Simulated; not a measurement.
ZrAl₃ (I4/mmm, No. 139), relaxed (plane waves) with several density functionals, some with dispersion (D3(BJ) as an added correction, rVV10 through nonlocal correlation). Each gives its own volume and its own bulk modulus:

```csv
level,V0 (Å³/atom),bulk modulus B0 (GPa),ln V0,ln B0
PBEsol-D3(BJ),16.452,117,2.8004,4.7622
LDA,16.650,113,2.8124,4.7274
rVV10,17.462,104,2.8600,4.6444
BLYP,18.107,88.8,2.8963,4.4864
```

### Question
Fit a straight line to ln B0 against ln V0. What does it predict for PBEsol, whose volume is 17.051 Å³/atom?

### Answer
With x = ln V0 and y = ln B0: means 2.84227 and 4.65510; Σ(Δx Δy) = -0.0159, Σ(Δx²) = 0.00588, so the slope is -2.71. At x = 2.8362 the line gives y = 4.65510 + (-2.71) × (2.8362 − 2.84227) = 4.6715, or 107 GPa. The run with PBEsol gives 108 GPa, slightly above the line. The rows used scatter about it by up to 3.8 %, while the largest value lies 32 % above the smallest.

The program's density-functional and Hartree–Fock values are scalar-relativistic unless marked +SOC, with PAW data made under PBE.

The program is an electronic-structure code.
